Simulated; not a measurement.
The reference is Cr in the bcc (W type) structure (space group Im-3m, No. 229; a = 2.814 Å; non-magnetic).

The other end (x = 1) is Fe in the bcc (W type) structure (space group Im-3m, No. 229; ferromagnetic): 10.82 Å³/atom, gap zero.

Computed with Kohn–Sham DFT with the PBEsol functional, run with PAW and 420 eV plane waves, scalar-relativistic without spin-orbit coupling.

Base values:

```
Item                              Value
-----------------------------  --------
Largest site moment             0.00 μB
Shortest interatomic distance  243.7 pm
```

It is then changed as follows: a fraction x = 0.75 of the Cr sites is given to Fe, ordered in a cell of 4 atoms (starting symmetry Fm-3m) and fully relaxed.

Tabulated Pauling electronegativity and covalent radius: Cr 1.66, 1.39 Å; Fe 1.83, 1.32 Å.

Starting cell:

```yaml
crystal:
  lattice:
    - [-2.79385, -2.79385, 0.00000]
    - [-2.79385, 0.00000, -2.79385]
    - [0.00000, -2.79385, -2.79385]
  atoms:
    - { symbol: Fe, position: [0.00000, 0.00000, 0.00000] }
    - { symbol: Fe, position: [0.25000, 0.25000, 0.25000] }
    - { symbol: Fe, position: [0.50000, 0.50000, 0.50000] }
    - { symbol: Cr, position: [0.75000, 0.75000, 0.75000] }
```

**Question.** How does this affect the largest site moment?

**Answer.** The largest site moment goes from zero to 2.24 μB.

**Question.** Estimate the effect on the mixing energy.

**Answer.** The mixing energy comes out as +0.05 eV/atom (to 0.01 eV only: unlike meshes or grids).

**Question.** What does the calculation give for the shortest interatomic distance after the change?

**Answer.** The shortest interatomic distance shrinks by 2.4 pm to 241.3 pm.

**Question.** Estimate the effect on the deviation of the volume from the linear.

**Answer.** The deviation of the volume from the linear (Vegard-type) interpolation amounts to -0.8 %.

The magnetic state is the one reached from the starting moments; the real material's order can differ, and small cells can't hold many antiferromagnetic ones. Each cell is one ordered arrangement of few atoms, which overstates ordering effects compared with a random alloy. Whether these cells are dynamically stable was not tested. Seeded moments were not kept for x(Fe) = 0.75, 4 atoms, Fm-3m and the base. Spin-polarised in the final run: CrFe3 and Fe; the other runs are not. Real Cr is antiferromagnetic at low temperature and ambient pressure, an order that this cell doesn't hold.
